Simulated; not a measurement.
## PBE against PBEsol: YOF, pressure 15 GPa

Consider YOF (space group R-3m, No. 166; a = 3.820 Å, c = 19.110 Å (hexagonal axes)).

(Cell as relaxed with PBE.)

Levels (PAW): PBE (420 eV, spin-orbit coupling left out); PBEsol (420 eV, spin-orbit coupling left out).

Each level relaxes its own structure.

```csv
base,PBE,PBEsol
volume per atom,13.41 Å³,12.90 Å³
lattice parameter a,3.820 Å,3.774 Å
band gap,4.99 eV,4.96 eV
```

The change: a hydrostatic pressure of 15 GPa.

```json
[
 {"quantity": "lattice parameter a", "PBE": "3.713 Å", "PBEsol": "[?]"},
 {"quantity": "band gap", "PBE": "5.14 eV", "PBEsol": "[?]"}
]
```

Problem. Given the PBE results, estimate those of PBEsol.

Solution. 
- lattice parameter a, PBEsol: 3.676 Å
- band gap, PBEsol: 5.09 eV

PBE's lattice parameter a lies 0.037 Å above PBEsol's (1.0 %); PBE's band gap lies 0.057 eV above PBEsol's. Neither level is exact; PBEsol is the comparison here, not a measurement.

Load acts through the strain it causes; cell and atoms are relaxed under it. No phonon test of stability was made. No other phases were tried under pressure.
